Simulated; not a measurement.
Step 5 of the relaxation of Ge on the Al site + N vacancy in wurtzite AlN, charge +1: positions (Å) and forces (eV/Å). The numbers are results of PBE, PAW (plane waves to 420 eV), not measurements. 2×2×2 shifted k-points, spin-polarised from a moment of 1 μB. The relaxation began from the geometry relaxed at the charge before, with small random moves.

```
95
Lattice="9.3908 0.0000 0.0000 0.0000 10.8435 0.0000 0.0000 0.0000 10.0363" Properties=species:S:1:pos:R:3:forces:R:3 pbc="T T T"
Ge    -0.0011     1.8874     5.0180    0.0151   -0.0932   -0.1533
Al     0.0027     3.6537     2.4270    0.0115    0.0382   -0.0421
Al     1.5714     0.8971     2.4930    0.0351   -0.0156   -0.0288
Al     1.5775     4.5731     4.9927    0.0144   -0.0147   -0.0137
N      0.0022     1.8286     1.9368    0.0004    0.0161    0.0353
N      1.5764     0.8730     4.4199   -0.0900    0.0461    0.0439
N      1.5794     4.5245     1.9032   -0.0190   -0.0109    0.0251
Al     0.0026     1.7992    10.0328   -0.0040   -0.0064   -0.0106
Al     0.0023     3.6006     7.5315    0.0067    0.0637    0.0328
Al     1.5855     0.8696     7.5419    0.0529   -0.0293    0.0355
Al     1.5754     4.5172    10.0137    0.0205    0.0117   -0.0103
N      0.0017     1.7652     6.9765    0.0081   -0.0070    0.0325
N      0.0029     3.6082     9.4408   -0.0021   -0.0172   -0.0013
N      1.5672     0.8956     9.4503   -0.0200    0.0096   -0.0072
N      1.5497     4.4985     6.8945   -0.0206   -0.0173   -0.0068
Al     0.0025     7.2317     5.0091    0.0008    0.0080    0.0034
Al     0.0028     9.0330     2.5012   -0.0059   -0.0010   -0.0124
Al     1.5699     6.3399     2.4940    0.0077    0.0121   -0.0181
Al     1.5664     9.9069     5.0245    0.0014   -0.0110   -0.0049
N      0.0029     7.2263     1.8998   -0.0012   -0.0026    0.0079
N      0.0022     9.0307     4.4161    0.0045    0.0014    0.0003
N      1.5792     6.3563     4.4059   -0.0157   -0.0106    0.0006
N      1.5654     9.9387     1.9101   -0.0077    0.0117    0.0103
Al     0.0027     7.2217    10.0218   -0.0009    0.0012   -0.0048
Al     0.0027     9.0243     7.5271   -0.0068   -0.0116    0.0174
Al     1.5647     6.3218     7.5108    0.0050    0.0148    0.0186
Al     1.5683     9.9265    10.0336    0.0088   -0.0242   -0.0018
N      0.0027     7.2200     6.9192   -0.0005   -0.0013   -0.0111
N      0.0026     9.0278     9.4370    0.0048    0.0023   -0.0052
N      1.5682     6.3159     9.4232   -0.0065   -0.0120   -0.0015
N      1.5696     9.9217     6.9312   -0.0120    0.0229   -0.0127
Al     3.1366     1.8030     5.0209    0.0181    0.0089   -0.0105
Al     3.1375     3.6070     2.4914    0.0159   -0.0029   -0.0070
Al     4.6976     0.8983     2.4985    0.0018   -0.0095   -0.0079
Al     4.6987     4.5189     5.0037   -0.0128    0.0086    0.0074
N      3.1318     1.8044     1.9082   -0.0182    0.0004    0.0057
N      3.1051     3.6100     4.4092   -0.0073   -0.0050    0.0002
N      4.6972     0.9097     4.4154   -0.0008    0.0071    0.0058
N      4.6985     4.5110     1.9041    0.0000   -0.0036    0.0131
Al     3.1352     1.8006    10.0286    0.0281    0.0054    0.0055
Al     3.1326     3.5992     7.5088    0.0203    0.0052    0.0219
Al     4.6976     0.8902     7.5230    0.0028   -0.0176    0.0215
Al     4.6984     4.5124    10.0210   -0.0027    0.0092   -0.0012
N      3.1287     1.7932     6.9266   -0.0277    0.0036   -0.0127
N      3.1310     3.6079     9.4236   -0.0125   -0.0032   -0.0061
N      4.6978     0.8982     9.4345   -0.0015    0.0096   -0.0028
N      4.6980     4.5025     6.9124    0.0024   -0.0092   -0.0085
Al     3.1490     7.2385     5.0104    0.0134    0.0032    0.0110
Al     3.1348     9.0347     2.4988    0.0161    0.0007   -0.0176
Al     4.6983     6.3244     2.4921    0.0003    0.0013   -0.0201
Al     4.6976     9.9415     5.0126    0.0059    0.0070    0.0089
N      3.1347     7.2281     1.8996   -0.0100   -0.0046    0.0155
N      3.1381     9.0388     4.4139   -0.0139    0.0020    0.0069
N      4.6979     6.3169     4.4079    0.0009   -0.0014    0.0009
N      4.6981     9.9393     1.9068   -0.0028   -0.0001    0.0081
Al     3.1352     7.2230    10.0225    0.0106    0.0006   -0.0040
Al     3.1369     9.0216     7.5232    0.0211   -0.0037    0.0199
Al     4.6979     6.3123     7.5172    0.0039    0.0065    0.0228
Al     4.6978     9.9326    10.0293    0.0065   -0.0034    0.0013
N      3.1346     7.2148     6.9216   -0.0091   -0.0041   -0.0140
N      3.1334     9.0292     9.4347   -0.0134    0.0038   -0.0060
N      4.6981     6.3150     9.4293   -0.0008   -0.0029   -0.0046
N      4.6978     9.9307     6.9256   -0.0036    0.0017   -0.0115
Al     6.2579     1.8029     5.0204   -0.0244   -0.0052   -0.0055
Al     6.2593     3.6068     2.4919   -0.0269   -0.0060   -0.0197
Al     7.8236     0.8967     2.4923   -0.0356   -0.0223   -0.0313
Al     7.8214     4.5683     4.9918   -0.0173    0.0164   -0.0073
N      6.2637     1.8043     1.9079    0.0174    0.0033    0.0121
N      6.2902     3.6092     4.4088    0.0254   -0.0030    0.0041
N      7.8162     0.8703     4.4190    0.0862    0.0533    0.0427
N      7.8174     4.5242     1.9038    0.0127   -0.0124    0.0207
Al     6.2603     1.8007    10.0288   -0.0232   -0.0003    0.0015
Al     6.2637     3.5992     7.5087   -0.0247    0.0023    0.0235
Al     7.8095     0.8697     7.5421   -0.0565   -0.0403    0.0420
Al     7.8211     4.5169    10.0141   -0.0210    0.0133   -0.0160
N      6.2666     1.7929     6.9263    0.0241    0.0092   -0.0122
N      6.2655     3.6076     9.4237    0.0139    0.0008   -0.0064
N      7.8284     0.8955     9.4505    0.0204    0.0130   -0.0074
N      7.8465     4.4981     6.8948    0.0183   -0.0204   -0.0186
Al     6.2475     7.2366     5.0103   -0.0109    0.0125    0.0133
Al     6.2610     9.0340     2.4987   -0.0110    0.0036   -0.0140
Al     7.8270     6.3392     2.4944   -0.0092    0.0222   -0.0189
Al     7.8286     9.9059     5.0243   -0.0080   -0.0185    0.0024
N      6.2622     7.2276     1.8997    0.0070   -0.0084    0.0148
N      6.2572     9.0374     4.4141    0.0100    0.0022    0.0035
N      7.8178     6.3542     4.4061    0.0135   -0.0243    0.0047
N      7.8304     9.9380     1.9098    0.0100    0.0134    0.0120
Al     6.2611     7.2225    10.0225   -0.0105    0.0091   -0.0051
Al     6.2584     9.0212     7.5230   -0.0127   -0.0032    0.0213
Al     7.8317     6.3210     7.5105   -0.0108    0.0254    0.0179
Al     7.8277     9.9260    10.0334   -0.0166   -0.0210   -0.0015
N      6.2614     7.2144     6.9215    0.0110   -0.0096   -0.0138
N      6.2623     9.0290     9.4344    0.0095    0.0012   -0.0026
N      7.8280     6.3157     9.4232    0.0094   -0.0171   -0.0004
N      7.8260     9.9215     6.9314    0.0143    0.0234   -0.0145
```

The cell's energy here lies 0.002 eV above the relaxed end, reached after 7 steps.
